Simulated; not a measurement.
Consider Ti in the hcp (Mg type) structure (space group P6_3/mmc, No. 194; relaxed with 0.1 eV smearing).

```
CELL_PARAMETERS angstrom
      2.93978     0.00000     0.00000
     -1.46989     2.54592     0.00000
      0.00000     0.00000     4.65400
ATOMIC_POSITIONS crystal
  Ti 0.66667 0.33333 0.75000
  Ti 0.33333 0.66667 0.25000
```

Cartesian axes are those of the cell as printed.

Method: PBE (PAW; 420 eV plane waves; no spin-orbit coupling).

Strains are applied to the cell and any free atomic positions relax.

One change was made to it. Results:

The shortest interatomic distance falls by 0.007 Å (2.880 Å → 2.873 Å); the energy hardly moves.

Question: Name the change that was made.
A. tensor shear ε_xz = +0.29 %
B. tensor shear ε_xz = +2.00 %
C. tensor shear ε_xz = +1.43 %
D. tensor shear ε_xz = +1.71 %

Answer: A, tensor shear ε_xz = +0.29 %. For comparison, the energy relative to the base in the other runs: tensor shear ε_xz = +1.71 % gives +2.5 meV/atom; tensor shear ε_xz = +2.00 % gives +3.4 meV/atom; tensor shear ε_xz = +1.43 % gives +1.8 meV/atom.

No phonon test of stability was made. The final runs are not spin-polarised.
